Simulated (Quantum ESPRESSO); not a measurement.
# Quick settings and what they miss: AlH₃ (R-3c, 8 atoms in the cell)

Self-consistent single point.

```xyz
8
Lattice="2.2308 1.2880 3.9515 -2.2308 1.2880 3.9515 0.0000 -2.5759 3.9515" Properties=species:S:1:pos:R:3 pbc="T T T"
Al     0.0000     0.0000     0.0000
Al     0.0000     0.0000     5.9273
H      1.4113    -0.1316     6.9152
H     -1.4113     0.1316     4.9394
H     -0.5917     1.2880     6.9152
H      0.5917    -1.2880     4.9394
H     -0.8196    -1.1564     6.9152
H      0.8196     1.1564     4.9394
```

Method: PBEsol, PseudoDojo standard norm-conserving (PBESOL) pseudopotentials (plane waves; Quantum ESPRESSO).

Base settings: ecutwfc = 75 Ry; occupations = smearing; smearing = fermi-dirac; degauss = 0.00147 Ry; potentials = {Al: Al.upf, H: H.upf}; K_POINTS = automatic 5 5 5 0 0 0; conv_thr = 1e-10 Ry.

Tight run (finer mesh or higher cutoff; not a proven limit): ecutwfc: 75 Ry → 105 Ry; conv_thr: 1e-10 Ry → 7.3e-11 Ry; K_POINTS: automatic 5 5 5 0 0 0 → automatic 7 7 7 0 0 0. It gave top of the valence band (on the code's own zero) 1.06 eV; gap on the k-point mesh 2.08 eV; pressure -1.26 GPa; largest force (vector length) 0.033 eV/Å.

Quick runs, as changes from the base:
- A: the base itself
- B: ecutwfc: 75 Ry → 38 Ry; smearing: fermi-dirac → gaussian; degauss: 0.00147 Ry → 0.036749 Ry; K_POINTS: automatic 5 5 5 0 0 0 → automatic 2 2 2 1 1 1
- C: ecutwfc: 75 Ry → 45 Ry; smearing: fermi-dirac → gaussian; degauss: 0.00147 Ry → 0.0099958 Ry; K_POINTS: automatic 5 5 5 0 0 0 → automatic 1 1 1 1 1 1; potentials: PseudoDojo standard norm-conserving (LDA) [LDA (PW92)]
- D: ecutwfc: 75 Ry → 60 Ry; degauss: 0.00147 Ry → 0.019992 Ry; K_POINTS: automatic 5 5 5 0 0 0 → automatic 6 6 6 0 0 0

Energies are extrapolated to zero smearing width, which holds to low order in the width alone (under cold and Methfessel-Paxton smearing the free energy itself is taken).

Dashes: energy of C, another energy zero.

† marks runs with another functional, U, potentials or spin treatment: their distance from the tight run is not a convergence error alone.

The count of work is k-points × plane waves × bands × iterations; it is no time. 

The starting cell comes from a database of computed structures (which also holds hypothetical and non-ambient phases and stackings), without a prior relaxation at this level. Its lattice was rescaled by a random factor within 2.5 % of one.

```tsv
run	energy less tight (meV/atom)	pressure less tight (GPa)	largest miss in a force vector (eV/Å)	count of work / tight
A	0.2	-0.02	0.000	0.26
B	45.8	-0.90	0.007	0.0088
C†	–	0.77	0.167	0.0056
D	2.3	-0.14	0.000	0.32
```

Among the runs at the tight run's level, the energy misses run from 0.2 to 45.8 meV/atom.

Left out of this page: 2 runs of the series outside the window shown, repeating another row's setting, or not comparable.
